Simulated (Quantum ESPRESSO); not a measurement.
Output of a Quantum ESPRESSO run (abridged):

```
     Message from routine setup:
     using ibrav=0 with symmetry is DISCOURAGED, use correct ibrav instead
     G-vector sticks info
     --------------------
     sticks:   dense  smooth     PW     G-vecs:    dense   smooth      PW
     Sum        6411    3181    869               324193   114333   16187

     bravais-lattice index     =            0
     lattice parameter (alat)  =      16.3305  a.u.
     unit-cell volume          =    3352.5897 (a.u.)^3
     number of atoms/cell      =           26
     number of atomic types    =            2
     number of electrons       =       244.00
     number of Kohn-Sham states=          146
     kinetic-energy cutoff     =      40.0000  Ry
     charge density cutoff     =     320.0000  Ry
     scf convergence threshold =      1.0E-10
     mixing beta               =       0.7000
     number of iterations used =            8  plain     mixing
     Exchange-correlation= SLA  PW   PSX  PSC
                           (   1   4  10   8   0   0   0)

     crystal axes: (cart. coord. in units of alat)
               a(1) = (  -0.577350   0.577350   0.577350 )
               a(2) = (   0.577350  -0.577350   0.577350 )
               a(3) = (   0.577350   0.577350  -0.577350 )

     reciprocal axes: (cart. coord. in units 2 pi/alat)
               b(1) = (  0.000000  0.866025  0.866025 )
               b(2) = (  0.866025  0.000000  0.866025 )
               b(3) = (  0.866025  0.866025  0.000000 )

     ./si_pbesol_v1.uspp.F.UPF
     Pseudo is Ultrasoft + core correction, Zval =  4.0
     Using radial grid of  899 points,  6 beta functions with:
     Q(r) pseudized with  8 coefficients,  rinner =    0.900   0.900   0.900
                                                       0.900   0.900

     ./au_pbesol_v1.uspp.F.UPF
     Pseudo is Ultrasoft + core correction, Zval = 11.0
     Using radial grid of  985 points,  7 beta functions with:
     Q(r) pseudized with  6 coefficients,  rinner =    1.900   1.900   1.900
                                                       1.900   1.900   1.900
                                                       1.900

     atomic species   valence    mass     pseudopotential
     Si                4.00    28.08500     Si( 1.00)
     Au               11.00   196.96660     Au( 1.00)

     24 Sym. Ops. (no inversion) found

   Cartesian axes

     site n.     atom                  positions (alat units)
         1        Si     tau(   1) = (   0.0000000   0.0000000   0.8052651  )
         2        Si     tau(   2) = (   0.0000000   0.0000000   0.3494355  )
         3        Si     tau(   3) = (   0.8052651   0.0000000   0.0000000  )
         4        Si     tau(   4) = (   0.3494355   0.0000000   0.0000000  )
         5        Si     tau(   5) = (   0.0000000   0.8052651   0.0000000  )
         6        Si     tau(   6) = (   0.0000000   0.3494355   0.0000000  )
   [... 15 lines left out ...]
        22        Au     tau(  22) = (   0.1773158  -0.1773158   0.1773158  )
        23        Au     tau(  23) = (   0.1861146   0.1861146   0.1861146  )
        24        Au     tau(  24) = (  -0.3912356   0.3912356   0.3912356  )
        25        Au     tau(  25) = (   0.3912356   0.3912356  -0.3912356  )
        26        Au     tau(  26) = (   0.3912356  -0.3912356   0.3912356  )

     number of k points=     4  Marzari-Vanderbilt smearing, width (Ry)=  0.0073
                       cart. coord. in units 2pi/alat
        k(    1) = (   0.0000000   0.0000000   0.0000000), wk =   0.0740741
        k(    2) = (   0.2886751   0.2886751   0.0000000), wk =   0.8888889
        k(    3) = (   0.5773503   0.2886751   0.2886751), wk =   0.5925926
        k(    4) = (  -0.0000000  -0.0000000   0.5773503), wk =   0.4444444

     Dense  grid:   324193 G-vectors     FFT dimensions: (  96,  96,  96)

     Smooth grid:   114333 G-vectors     FFT dimensions: (  72,  72,  72)

     Initial potential from superposition of free atoms

     starting charge     243.9939, renormalised to     244.0000

     Self-consistent Calculation

     iteration #  1     ecut=    40.00 Ry     beta= 0.70
     Davidson diagonalization with overlap
     ethr =  1.00E-02,  avg # of iterations =  3.0

     total energy              =   -2350.90079551 Ry
     estimated scf accuracy    <       2.45961660 Ry

     iteration #  2     ecut=    40.00 Ry     beta= 0.70
     Davidson diagonalization with overlap
     ethr =  1.01E-03,  avg # of iterations =  3.0

     total energy              =   -2351.56712392 Ry
     estimated scf accuracy    <       3.08837352 Ry

     iteration #  3     ecut=    40.00 Ry     beta= 0.70
     Davidson diagonalization with overlap
     ethr =  1.01E-03,  avg # of iterations =  2.0

     total energy              =   -2352.10966785 Ry
     estimated scf accuracy    <       0.07788580 Ry

   [... 9 blocks of this kind left out ...]

     iteration # 13     ecut=    40.00 Ry     beta= 0.70
     Davidson diagonalization with overlap
     ethr =  2.41E-13,  avg # of iterations =  5.8

     total energy              =   -2352.14561807 Ry
     estimated scf accuracy    <          2.9E-10 Ry

     iteration # 14     ecut=    40.00 Ry     beta= 0.70
     Davidson diagonalization with overlap
     ethr =  1.18E-13,  avg # of iterations =  2.0

     End of self-consistent calculation

          k = 0.0000 0.0000 0.0000 ( 14363 PWs)   bands (ev):

     1.3521   2.8092   2.8092   2.8092   2.8408   2.8408   5.1098   5.3945
     5.3945   5.3945   5.4257   5.4257   5.4257   5.4814   5.4814   5.4814
     6.0043   6.1744   6.1744   6.2832   6.2832   6.2832   6.3103   6.3103
   [... 16 lines left out ...]

          k = 0.2887 0.2887 0.0000 ( 14357 PWs)   bands (ev):

     1.6518   2.3846   2.6305   2.7885   2.8907   3.1197   4.9178   4.9387
     5.0583   5.2139   5.3607   5.3992   5.5866   5.7511   5.7713   5.9379
     5.9500   5.9898   6.0432   6.1247   6.1660   6.1760   6.2552   6.2707
   [... 16 lines left out ...]

   [... 2 blocks of this kind left out ...]

     the Fermi energy is    11.9110 ev

!    total energy              =   -2352.14561807 Ry
     estimated scf accuracy    <          2.2E-11 Ry
     smearing contrib. (-TS)   =      -0.00003299 Ry
     internal energy E=F+TS    =   -2352.14558509 Ry

     The total energy is F=E-TS. E is the sum of the following terms:
     one-electron contribution =      43.93173432 Ry
     hartree contribution      =     238.52579209 Ry
     xc contribution           =   -1262.80297427 Ry
     ewald contribution        =   -1371.80013723 Ry

     convergence has been achieved in  14 iterations

     Forces acting on atoms (cartesian axes, Ry/au):

     atom    1 type  1   force =     0.00000000    0.00000000    0.00758080
     atom    2 type  1   force =    -0.00000000    0.00000000   -0.00758080
     atom    3 type  1   force =     0.00758080   -0.00000000    0.00000000
     atom    4 type  1   force =    -0.00758080    0.00000000    0.00000000
     atom    5 type  1   force =    -0.00000000    0.00758080    0.00000000
     atom    6 type  1   force =     0.00000000   -0.00758080    0.00000000
   [... 15 lines left out ...]
     atom   22 type  2   force =    -0.00134906    0.00134906   -0.00134906
     atom   23 type  2   force =     0.00059846    0.00059846    0.00059846
     atom   24 type  2   force =     0.00059846   -0.00059846   -0.00059846
     atom   25 type  2   force =    -0.00059846   -0.00059846    0.00059846
     atom   26 type  2   force =    -0.00059846    0.00059846   -0.00059846

     Total force =     0.034468     Total SCF correction =     0.000025

          total   stress  (Ry/bohr**3)                   (kbar)     P=     -129.33
  -0.00087916   0.00000000   0.00000000         -129.33        0.00        0.00
   0.00000000  -0.00087916   0.00000000            0.00     -129.33        0.00
  -0.00000000   0.00000000  -0.00087916           -0.00        0.00     -129.33

   JOB DONE.
```

### Question
What input produced this log?

### Answer
Other spellings and defaults could give the same log, and not every line can be read from it. The input that was run (DFT, PBEsol, plane waves, GBRV 1.5 ultrasoft (PBESOL) pseudopotentials):

```fortran
&control
   calculation = 'scf',
   prefix = 'scf',
   outdir = './tmp',
   pseudo_dir = './',
   tprnfor = .true.,
   tstress = .true.,
/
&system
   ibrav = 0,
   nat = 26,
   ntyp = 2,
   ecutwfc = 40,
   ecutrho = 320,
   occupations = 'smearing',
   smearing = 'cold',
   degauss = 0.0073499,
/
&electrons
   conv_thr = 1.0d-10,
   mixing_beta = 0.7,
/
ATOMIC_SPECIES
Si    28.0850  si_pbesol_v1.uspp.F.UPF
Au   196.9666  au_pbesol_v1.uspp.F.UPF
ATOMIC_POSITIONS crystal
Si    0.6973800000    0.6973800000    0.0000000000
Si    0.3026200000    0.3026200000    0.0000000000
Si    0.0000000000    0.6973800000    0.6973800000
Si    0.0000000000    0.3026200000    0.3026200000
Si    0.6973800000    0.0000000000    0.6973800000
Si    0.3026200000    0.0000000000    0.3026200000
Au    0.6054000000    0.2934400000    0.6054000000
Au    0.7065600000    0.3119600000    0.3119600000
Au    0.6880400000    0.0000000000    0.3946000000
Au    0.0000000000    0.3946000000    0.6880400000
Au    0.3946000000    0.0000000000    0.6880400000
Au    0.2934400000    0.6054000000    0.6054000000
Au    0.3119600000    0.7065600000    0.3119600000
Au    0.0000000000    0.6880400000    0.3946000000
Au    0.6054000000    0.6054000000    0.2934400000
Au    0.3946000000    0.6880400000    0.0000000000
Au    0.6880400000    0.3946000000    0.0000000000
Au    0.3119600000    0.3119600000    0.7065600000
Au    0.6928800000    0.6928800000    0.6928800000
Au    0.3071200000    0.0000000000    0.0000000000
Au    0.0000000000    0.0000000000    0.3071200000
Au    0.0000000000    0.3071200000    0.0000000000
Au    0.3223600000    0.3223600000    0.3223600000
Au    0.6776400000    0.0000000000    0.0000000000
Au    0.0000000000    0.0000000000    0.6776400000
Au    0.0000000000    0.6776400000    0.0000000000
K_POINTS automatic
3 3 3  0 0 0
CELL_PARAMETERS bohr
  -9.4284464584     9.4284464584     9.4284464584
   9.4284464584    -9.4284464584     9.4284464584
   9.4284464584     9.4284464584    -9.4284464584
```

The starting cell comes from a database of computed structures (which also holds hypothetical and non-ambient phases and stackings), without a prior relaxation at this level. Its lattice was rescaled by a random factor within 2.5 % of one. With a pressure of about -13 GPa the cell is away from its equilibrium volume at this level.
